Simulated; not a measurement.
rock salt NaCl, (110) cell, strained to BaO (held in plane at the lattice of BaO): strain -2.17 and -2.17 % in plane, +1.55 % along the normal after relaxing.

```xyz
4
Lattice="3.9412 0.0000 0.0000 0.0000 5.5737 0.0000 0.0000 0.0000 4.0908" Properties=species:S:1:pos:R:3 pbc="T T T"
Na     0.0000     0.0000     0.0000
Cl     0.0000     2.7869     0.0000
Na     1.9706     2.7869     2.0454
Cl     1.9706     0.0000     2.0454
```

Values marked by level come from PBE (plane waves to 420 eV, PAW); r2SCAN (plane waves to 500 eV, PAW); PBE with spin-orbit coupling (plane waves to 420 eV, PAW); HSE06 (plane waves to 420 eV, PAW). Geometries and values that name no level are of the first. Values not marked SOC have no spin–orbit coupling; PBE gaps are too small against experiment. Its k-point mesh 8×6×8, Fermi–Dirac width 0.01 eV. HSE06 ran on meshes of its own (5×4×5); its edges and gaps are taken over the mesh and over extra points off it, mostly where PBE has its edges.

All levels ran on one geometry.

| level | mesh | gap (eV) | valence edge over the mean potential (eV) | conduction edge (eV) |
|---|---|---|---|---|
| PBE | 8×6×8 | 5.02 | -0.92 | 4.10 |
| r2SCAN | 8×6×8 | 5.81 | -1.34 | 4.47 |
| HSE06 | 5×4×5 | … | … | … |
| PBE+SOC | 8×6×8 | 5.00 | -0.90 | 4.10 |

Problem. Some entries are withheld; supply them.

Solution. 
- HSE06, gap (eV): 6.39
- HSE06, valence edge over the mean potential (eV): -1.91
- HSE06, conduction edge (eV): 4.48
